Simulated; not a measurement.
Unnamed-code run on a (100) slab of Li3N (cut from a parent of space group no. 191; 12 atoms in the cell): self-consistent single point.

Method of the run: PBE (plane waves, PAW; the unnamed code).

The change in words: vacuum of 4 angstrom (first run: 14 Å). Reference geometry:
```
CELL_PARAMETERS angstrom
      3.63175     0.00000     0.00000
      0.00000     3.85065     0.00000
      0.00000     0.00000    22.38711
ATOMIC_POSITIONS crystal
  Li 0.00000 0.00000 0.31268
  Li 0.00000 0.00000 0.40634
  Li 0.50000 0.50000 0.35951
  N  0.50000 0.00000 0.35951
  Li 0.50000 0.00000 0.45317
  Li 0.50000 0.00000 0.54683
  Li 0.00000 0.50000 0.50000
  N  0.00000 0.00000 0.50000
  Li 0.00000 0.00000 0.59366
  Li 0.00000 0.00000 0.68732
  Li 0.50000 0.50000 0.64049
  N  0.50000 0.00000 0.64049
```

Reference input (self-consistent single point, DFT, PBE, plane waves, default PAW files): basis.ecutwfc = 420 eV; kpoints.mp_grid.grid = 6 6 1; hamiltonian.xc = pbe; hamiltonian.pseudopotentials = {kind: paw} (the program's default PAW files); scf.occupations.method = fermi_dirac; scf.occupations.width = 0.01 eV. This run's input differs from it in these lines:

Unnamed-code input:
```diff
@@ -5,16 +5,16 @@
     - [0.00000000, 3.85065000, 0.00000000]
-    - [0.00000000, 0.00000000, 22.38711400]
+    - [0.00000000, 0.00000000, 12.38710800]
   atoms:
-    - { symbol: Li, position_ang: [0.00000000, 0.00000000, 7.00000281] }
-    - { symbol: Li, position_ang: [0.00000000, 0.00000000, 9.09680229] }
-    - { symbol: Li, position_ang: [1.81587500, 1.92532500, 8.04839135] }
-    - { symbol: N, position_ang: [1.81587500, 0.00000000, 8.04839135] }
-    - { symbol: Li, position_ang: [1.81587500, 0.00000000, 10.14521323] }
-    - { symbol: Li, position_ang: [1.81587500, 0.00000000, 12.24190077] }
-    - { symbol: Li, position_ang: [0.00000000, 1.92532500, 11.19360177] }
-    - { symbol: N, position_ang: [0.00000000, 0.00000000, 11.19360177] }
-    - { symbol: Li, position_ang: [0.00000000, 0.00000000, 13.29031171] }
-    - { symbol: Li, position_ang: [0.00000000, 0.00000000, 15.38711119] }
-    - { symbol: Li, position_ang: [1.81587500, 1.92532500, 14.33872265] }
-    - { symbol: N, position_ang: [1.81587500, 0.00000000, 14.33872265] }
+    - { symbol: Li, position_ang: [0.00000000, 0.00000000, 1.99999768] }
+    - { symbol: Li, position_ang: [0.00000000, 0.00000000, 4.09680062] }
+    - { symbol: Li, position_ang: [1.81587500, 1.92532500, 3.04839296] }
+    - { symbol: N, position_ang: [1.81587500, 0.00000000, 3.04839296] }
+    - { symbol: Li, position_ang: [1.81587500, 0.00000000, 5.14520828] }
+    - { symbol: Li, position_ang: [1.81587500, 0.00000000, 7.24189972] }
+    - { symbol: Li, position_ang: [0.00000000, 1.92532500, 6.19360355] }
+    - { symbol: N, position_ang: [0.00000000, 0.00000000, 6.19360355] }
+    - { symbol: Li, position_ang: [0.00000000, 0.00000000, 8.29030738] }
+    - { symbol: Li, position_ang: [0.00000000, 0.00000000, 10.38711032] }
+    - { symbol: Li, position_ang: [1.81587500, 1.92532500, 9.33871504] }
+    - { symbol: N, position_ang: [1.81587500, 0.00000000, 9.33871504] }
 basis:
```

The program printed (abridged):

```
SCF iter   1: F=—  HF=-2997.833252 eV  |F-HF|=—  |Δ(HF+E_count)|=         —  Δρ=2.44e-3  dr2=9.67e-3  ethr=1.77e-3  ⟨swp⟩=6.9  Hψ=2589  notcnv=0  defer=16
all-band conjugate gradients solve this SCF's bands
preconditioner: auto → Resta (q_TF=auto, 2.154 Å⁻¹)
SCF iter   2: F=—  HF=-2997.832343 eV  |F-HF|=—  |Δ(HF+E_count)|=   9.10e-4  Δρ=1.46e-3  dr2=2.64e-3  ethr=2.30e-5  ⟨swp⟩=2.1  Hψ=850  notcnv=0  defer=91
   [... lines left out ...]
SCF iter   5: F=—  HF=-2997.833258 eV  |F-HF|=—  |Δ(HF+E_count)|=   1.09e-4  Δρ=1.50e-4  dr2=6.58e-5  ethr=2.54e-7  ⟨swp⟩=2.0  Hψ=716  notcnv=0  defer=91
SCF iter   6: F=—  HF=-2997.833085 eV  |F-HF|=—  |Δ(HF+E_count)|=   1.73e-4  Δρ=4.02e-5  dr2=5.48e-6  ethr=1.57e-7  ⟨swp⟩=2.0  Hψ=714  notcnv=0  defer=91
SCF iter   7: F=—  HF=-2997.833093 eV  |F-HF|=—  |Δ(HF+E_count)|=   8.10e-6  Δρ=9.97e-6  dr2=2.69e-7  ethr=1.31e-8  ⟨swp⟩=2.0  Hψ=584  notcnv=0  defer=91
SCF iter   8: F=-2997.833093 eV  HF=-2997.833093 eV  |F-HF|=1.95e-8  |Δ(HF+E_count)|=   6.69e-7  Δρ=3.46e-6  dr2=5.76e-8  ethr=2.38e-10  ⟨swp⟩=11.7  Hψ=2703  notcnv=0
SCF 1 converged in 8 iterations: F = -2997.833093 eV  dr2 = 5.76e-8
Free energy (F): -2997.833093 eV
Internal energy: -2997.833093 eV  (E = F + TS)
E sigma→0 (E₀):  -2997.833093 eV
Fermi energy:    1.412945 eV
--- Forces (eV/Å), atoms counted from 1 ---
  atom   1  Li     0.00000000     0.00000000     0.00908569
  atom   2  Li    -0.00000000     0.00000000     0.05133492
  atom   3  Li     0.00000000     0.00000000    -0.17432994
  atom   4  N     -0.00000000     0.00000000     0.10232518
  atom   5  Li    -0.00000000     0.00000000     0.01593640
  atom   6  Li     0.00000000     0.00000000    -0.01593640
  atom   7  Li     0.00000000     0.00000000     0.00000000
  atom   8  N      0.00000000     0.00000000     0.00000000
  atom   9  Li     0.00000000     0.00000000    -0.05133492
   [... lines left out ...]
  atom  12  N      0.00000000     0.00000000    -0.10232518
--- Stress (GPa, compression-positive) ---
       -4.207575       0.000000      -0.000000
        0.000000       0.127671      -0.000000
       -0.000000      -0.000000       0.154120
  P = ⅓ Tr σ = -1.3086 GPa (-13.086 kbar)
  The stress holds the Pulay correction. Without it, at fixed plane waves, as pw.x and ABINIT print it: P = -1.4641 GPa
```

The run converged in 8 iterations. Against the reference run the free energy stays essentially unchanged (within 1 meV/atom), the largest force goes from 0.155 to 0.174 eV/Å and the gap on the mesh goes from 0.934 to 0.514 eV.

The starting cell has typed, rounded lattice constants, without a prior relaxation at this level. The slab is cut from that crystal, and its faces are unrelaxed. Its lattice was rescaled by up to half a per cent. Spin polarisation is off, though cut faces can carry moments; a gap of a slab can lie between surface states.
